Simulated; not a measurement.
Base system: Sn in the diamond structure (space group Fd-3m, No. 227; relaxed with 0.1 eV smearing).

```yaml
crystal:
  lattice:
    - [0.00000, 3.32808, 3.32808]
    - [3.32808, 0.00000, 3.32808]
    - [3.32808, 3.32808, 0.00000]
  atoms:
    - { symbol: Sn, position: [0.00000, 0.00000, 0.00000] }
    - { symbol: Sn, position: [0.25000, 0.25000, 0.25000] }
```

Cartesian axes are those of the cell as printed.

All numbers come from an electronic-structure code, PBE, PAW, cutoff 420 eV, without spin-orbit coupling.

It is then changed as follows: tensor shear ε_xy = +2.00 % (engineering shear γ = 0.0400), atoms relaxed at fixed cell.

Problem. Predict the stress tensor and what it implies for the stiffness.

Solution. Stress of the strained cell less that of the base (GPa, compression positive):
```
    0.0    -1.0     0.0
   -1.0     0.0     0.0
    0.0     0.0     0.0
```

Then −Δσ/γ with γ = 2ε = 0.0400 gives secant stiffness values (nonlinear terms included at this strain): C66 ≈ 25 GPa.

As a check, the harmonic strain energy −½ V₀ Δσ:ε is 4.6 meV/atom; the computed energy rise is 4.6 meV/atom.

Whether these cells are dynamically stable was not tested.
